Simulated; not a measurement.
The parent structure is GaSe in the beta-GaS type structure (space group P6_3/mmc, No. 194; a = 3.753 Å, c = 16.118 Å; layered, stacked along the Cartesian z axis).

Levels (PAW, earlier PAW set): r2SCAN+rVV10 (500 eV, spin-orbit coupling left out); HSE06 (420 eV, no spin-orbit coupling).

The geometry is relaxed with r2SCAN+rVV10.

| Item | Value |
|---|---|
| r2SCAN+rVV10 band gap | 1.47 eV |

With HSE06 at the same geometry, the band gap rises by 0.42 eV, from 1.47 eV to 1.89 eV.

Single points use the geometry relaxed with r2SCAN+rVV10. Stability against distortions was not tested.
